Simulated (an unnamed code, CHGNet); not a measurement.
**L1₀ (CuAu-type) FePd: properties by level of theory**

| level (code) | lattice parameter a (Å) | c axis length (Å) |
|---|---|---|
| CHGNet 0.3.0 | 2.782 | 3.582 |
| CHGNet-r²SCAN | 2.714 | 3.728 |
| LDA (unnamed code) | 2.635 | 3.672 |
| BLYP (unnamed code) | 2.761 | 3.832 |
| rVV10 (unnamed code) | 2.725 | 3.793 |
| r²SCAN-D4 (unnamed code) | 2.699 | 3.731 |

The unnamed code's density-functional and Hartree–Fock values are scalar-relativistic unless marked +SOC, with PAW data made under PBE.

Spin-polarised runs: LDA (parallel moments), BLYP (parallel moments), rVV10 (parallel moments), r²SCAN-D4 (parallel moments).

The unnamed code is a quantum-chemistry and plane-wave program.
